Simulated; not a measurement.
Alloy series in Fe

Base system: Fe in the bcc (W type) structure (space group Im-3m, No. 229; ferromagnetic).

```yaml
crystal:
  lattice:
    - [-1.39350, 1.39350, 1.39350]
    - [1.39350, -1.39350, 1.39350]
    - [1.39350, 1.39350, -1.39350]
  atoms:
    - { symbol: Fe, position: [0.00000, 0.00000, 0.00000] }
```

The other end (x = 1) is Be in the bcc (W type) structure (space group Im-3m, No. 229; a model cell, its experimental status unchecked): 7.74 Å³/atom, gap zero; this end may not be an ambient phase.

Be replaces a fraction x of Fe; each row is one arrangement (x, atoms in the cell, starting space group or random), fully relaxed.

All numbers come from PBEsol (PAW; 420 eV plane waves; scalar-relativistic without spin-orbit coupling).

Notes on the quantities. mixing energy: to 0.01 eV only: unlike meshes or grids; against an end that may be hypothetical.

| variant | shortest interatomic distance | largest site moment | mixing energy |
|---|---|---|---|
| base | 4.561 bohr | 2.12 μB | – |
| x(Be) = 0.25, 4 atoms, R-3m | 4.453 bohr | 1.99 μB | -0.06 eV/atom |
| x(Be) = 0.25, 4 atoms, P4/mmm | 4.366 bohr | 2.23 μB | -0.06 eV/atom |
| x(Be) = 0.333, 3 atoms, P-3m1 | 4.401 bohr | 1.94 μB | -0.11 eV/atom |
| x(Be) = 0.5, 4 atoms, P2_1/m | 4.154 bohr | 1.80 μB | -0.21 eV/atom |

The magnetic state is the one reached from the starting moments; the real material's order can differ, and small cells can't hold many antiferromagnetic ones. These are small ordered cells, not random alloys; other orderings at the same x differ. Whether these cells are dynamically stable was not tested. The base started in Fmmm and relaxed to Im-3m at this level. This is not the structure that Be has at room temperature and ambient pressure.
